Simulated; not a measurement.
Consider CoSi$_{2}$ in a hypothetical AlB$_{2}$-type structure (space group P6/mmm, No. 191; relaxed with 0.1 eV smearing). Real CoSi$_{2}$ is cubic, of the fluorite type.

```
CoSi2
1.0
    4.11957     0.00000     0.00000
   -2.05978     3.56765     0.00000
    0.00000     0.00000     2.47911
Co Si
1 2
Cartesian
  0.00000   0.00000   0.00000
  0.00000   2.37843   1.23956
  2.05978   1.18922   1.23956
```

Cartesian axes are those of the cell as printed.

Calculations: DFT with PBEsol, PAW potentials and a 420 eV plane-wave cutoff, no spin-orbit coupling.

Before the change:

The space group is P6/mmm (No. 191) and the pressure comes out as 0.0 GPa. The volume per atom is 12.15 Å³.

The change: tensile biaxial strain of 1.61 % in the plane normal to [001], as in epitaxy on a mismatched substrate; the out-of-plane cell vector and the atoms relax.

What does the calculation give for the pressure after the change?

The pressure goes from zero to -3.3 GPa.

Estimate the effect on the volume per atom.

The volume per atom goes up by 0.29 Å³ to 12.44 Å³.

Relaxations can't break the symmetry they start with, and stability was not tested. Starting moments died away in a run here; a magnetic solution may still exist. No spin polarisation for CoSi2.
